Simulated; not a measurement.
Defect: Ag-vacancy pair (Ag on one host Cu site, one Cu site vacant) in fcc Cu, neutral cell. Level of theory: PBE, PAW (plane waves to 420 eV).

32-site cell at the relaxed PBE lattice, a 3×3×3 k-point mesh shifted by half a step, smearing 0.10 eV, spin-restricted, no finite-size correction. Static, classical nuclei. Forms of the defect that were not tried may lie lower.

Barriers: single points on a 5×5×5 k-point mesh shifted by half a step at the bands' geometries.

The step: one Cu atom jumps into the vacancy from a nearby Cu site (Ag-vacancy distance between ideal sites 2.57 → 5.13 Å); the atom moves 2.42 Å along (0.00, -0.47, -0.47) of the unit cell; the moving atom starts with neighbours 2 Cu at 2.51, 4 Cu at 2.53, 4 Cu at 2.58, Cu at 2.58 Å and ends with Ag at 2.67; 4 Cu at 2.51, 2 Cu at 2.57, 4 Cu at 2.64 Å.

Task: Give the migration barrier of this step at the level PBE, PAW.

Result: 0.74 eV forward and 0.65 eV backward. At the saddle the moving atom has neighbours 4 Cu at 2.36, 2 Cu at 2.74, 2 Cu at 2.79 Å. The saddle point's order was not checked, and it lies on a symmetry element of the cell, where a band can be held.
